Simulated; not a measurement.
## NbAl3 (I4/mmm, No. 139; structure not from a measured cell): properties by level of theory

```tsv
level (code)	lattice constant a (Å)	c axis length (Å)
LDA	…	…
PBE	…	8.634
PBEsol	…	8.568
PBE-D3(BJ)	3.806	8.520
r²SCAN	3.834	8.576
r²SCAN+rVV10	…	8.563
```

Problem. Fill in the missing entries.

Solution. 
- LDA, lattice constant a (Å): 3.793
- LDA, c axis length (Å): 8.509
- PBE, lattice constant a (Å): 3.852
- PBEsol, lattice constant a (Å): 3.823
- r²SCAN+rVV10, lattice constant a (Å): 3.828

Caveats: the relaxation could not lower the start's symmetry, so the cell can be a saddle point above a distorted one (LDA, PBE, PBEsol, PBE-D3(BJ), r²SCAN, r²SCAN+rVV10). The program's density-functional and Hartree–Fock values are scalar-relativistic unless marked +SOC, with PAW data made under PBE.

The computed numbers hold no vibrational or temperature effects.
